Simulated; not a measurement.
The reference is Ni2Si (space group P6_3/mmc, No. 194; non-magnetic).

```xyz
6
Lattice="3.8686 0.0000 0.0000 -1.9343 3.3503 0.0000 0.0000 0.0000 4.9167" Properties=species:S:1:pos:R:3 pbc="T T T"
Si     1.9343     1.1168     1.2292
Si     0.0000     2.2335     3.6875
Ni     0.0000     2.2335     1.2292
Ni     1.9343     1.1168     3.6875
Ni     0.0000     0.0000     2.4583
Ni     0.0000     0.0000     0.0000
```

The values are results of PBEsol (PAW; 420 eV plane waves; scalar-relativistic without spin-orbit coupling), not measurements.

Before the change:

```
Property           Result
---------------  --------
Band gap             zero
Volume per atom  10.62 Å³
```

It is then changed as follows: a negative pressure, −1 GPa.

Q: Predict the new band gap and volume per atom.

A: The band gap remains zero; the volume per atom goes up by 0.05 Å³ to 10.67 Å³.

Load acts through the strain it causes; cell and atoms are relaxed under it. Stability against distortions was not tested. Seeded moments were not kept for the base. The final runs are not spin-polarised.
